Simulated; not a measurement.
# CdO: element substitutions

Start from CdO in the rock salt structure (space group Fm-3m, No. 225; a = 4.691 Å).

Each row replaces one element on all its sites; cell and atoms are relaxed.

Levels (PAW, earlier PAW set): PBEsol (420 eV, no spin-orbit coupling); r2SCAN (500 eV, spin-orbit coupling left out); PBEsol+SOC (420 eV, noncollinear with spin-orbit coupling).

Pressures by level, all at the geometries relaxed with PBEsol:

| case | PBEsol | r2SCAN | PBEsol+SOC |
|---|---|---|---|
| base | 0.0 GPa | – | -0.1 GPa |
| O → Te | 0.0 GPa | 2.5 GPa | 0.1 GPa |
| O → Se | 0.0 GPa | 2.3 GPa | 0.0 GPa |

Single points use the geometry relaxed with PBEsol. Their cutoffs differ, which shifts pressures a little. The Γ-centred k-meshes are 12×12×12 for CdO, 13×13×13 for CdTe and 14×14×14 for CdSe. The spin-orbit shifts are approximate. No phonon test of stability was made. For CdSe in this form, whether it has been made was not checked. The runs without spin-orbit coupling are not spin-polarised. This is not the structure that CdTe has at room temperature and ambient pressure. This is not the structure that CdSe has at room temperature and ambient pressure.
